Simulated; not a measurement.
Defect migration in RbBr (Fm-3m): Br vacancy, charge state +1. The step: one Br atom jumps into the vacancy from a nearby Br site; the atom moves 4.75 Å along (0.00, 0.48, 0.48) of the unit cell; the moving atom starts with neighbours 2 Rb at 3.45, 2 Rb at 3.52, 2 Rb at 3.58 Å and ends with 2 Rb at 3.45, 2 Rb at 3.52, 2 Rb at 3.58 Å. A PBE band (plane-wave PAW, the Γ point alone, 64 host sites, 24 SCF runs with any check of the saddle's order, static, no finite-size correction) gives a forward barrier of 0.57 eV. The saddle point's order was not checked, and it lies on a symmetry element of the cell, where a band can be held. The charge state is imposed; whether it is stable for some Fermi level was not computed. Forms of the defect that were not tried may lie lower.

Single points at the band's start and saddle point can refine it. Rough cost of one point, in units of the band's mean SCF on the same machine:

```csv
Level,Cost of one point
"PBE, a 2×2×2 k-point mesh shifted by half a step",about 8
"r2SCAN at 500 eV, the Γ point alone",about 3
```

Which of these move the barrier by more than 0.1 eV, and how far does each move it?

Not one does. PBE, a 2×2×2 k-point mesh shifted by half a step: +0.02 eV; r2SCAN at 500 eV, the Γ point alone: +0.03 eV. Each functional is compared with PBE at the same k-points.

The program is a first-principles code.
